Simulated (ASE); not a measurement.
MoSi2 (C11b type), cell Si36Mo18, begun in the crystal structure [in the run: it stayed crystalline; mean temperature 294 K (target 300 K)]; MD at a mean temperature of 294 K and a mean pressure of 0.0 GPa, 3.0 ps sampled (in preparation the cell's angles were held).

**Question.** Give the coordination of Si (bonds up to Mo-Si 3.50, Si-Si 2.98 Å); coordination of Mo (bonds up to Mo-Si 3.50 Å); density; volume per atom; first peak of g(Si-Si) at the level the machine-learned potential CHGNet 0.3.0 (ASE).

**Answer.** 
| Item | Result |
|---|---|
| coordination of Si (bonds up to Mo-Si 3.50, Si-Si 2.98 Å) | 10.18 (10-fold 78 %, 11-fold 18 %, 9-fold 3 %) |
| coordination of Mo (bonds up to Mo-Si 3.50 Å) | 10.00 (10-fold 100 %) |
| density | 6.03 g/cm³ |
| volume per atom | 14.0 Å³ |
| first peak of g(Si-Si) | 2.65 Å, height 3.7 |
